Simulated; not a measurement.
Consider a (001) superlattice of 4 unit cells of SrTiO3 and 4 of KTaO3 (both in the cubic perovskite type), in-plane lattice that of KTaO3; the first cation plane of KTaO3 is replaced by that of SrTiO3, so both interfaces are alike; the cell holds Sr5O24Ti4Ta4K3 (untilted and non-polar, as the cell's symmetry holds it, where a distortion can lie lower). With Sr in place of one K, the cell has one electron more than closed shells take: both interfaces are donor-like, and the superlattice is metallic. The offsets set bulk band edges on its averaged potential, so they hold for these thin, doped layers and include their band bending; they aren't those of an undoped junction. Offsets are the edge of KTaO3 less that of SrTiO3.

Values marked by level come from PBE (plane waves to 420 eV, PAW); HSE06 (plane waves to 420 eV, PAW). Geometries and values that name no level are of the first. Spin–orbit coupling is left out; the runs are not spin-polarised. Its k-point mesh 9×9×1, Fermi–Dirac width 0.05 eV. HSE06 ran on meshes of its own (5×5×5); its edges and gaps are taken over the mesh and over extra points off it, mostly where PBE has its edges.

### Question
Predict its period and band alignment.

### Answer
| Property | Value |
|---|---|
| period | 31.75 Å |
| in-plane lattice vector | 4.025 Å |
| strain of bulk SrTiO3 held on this lattice, in plane and along the normal | +2.24 %, then -1.30 % |
| valence offset, KTaO3 less SrTiO3 (PBE) | -0.37 eV |
| conduction offset, KTaO3 less SrTiO3 (PBE) | +0.06 eV |
| valence offset, KTaO3 less SrTiO3 (HSE06 edges on the PBE line-up) | -0.45 eV |
| conduction offset, KTaO3 less SrTiO3 (HSE06 edges on the PBE line-up) | -0.15 eV |
| alignment of the bulk edges (HSE06 edges on the PBE line-up) | type II (staggered) |
